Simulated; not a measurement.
SiC (zinc blende, 3C), cut as [100] wire, round, centred on bond, 0.61 nm across, surface passivated with hydrogen (12 Si and C atoms and 14 H per period); geometry relaxed with PBE. The relaxation kept the symmetry of its start, so a lower minimum of less symmetry isn't excluded. The period along the axis is held at the bulk value. With PBE the gap on the k-mesh of the run is 4.36 eV. k-points: Γ-centred 1×1×6 mesh; occupations: Fermi-Dirac, 0.020 eV; spin polarisation not allowed. Scalar-relativistic, no spin-orbit coupling.

**Question.** What gap does HSE06 give on the same geometry and mesh?

**Answer.** 5.43 eV, wider by 1.07 eV.
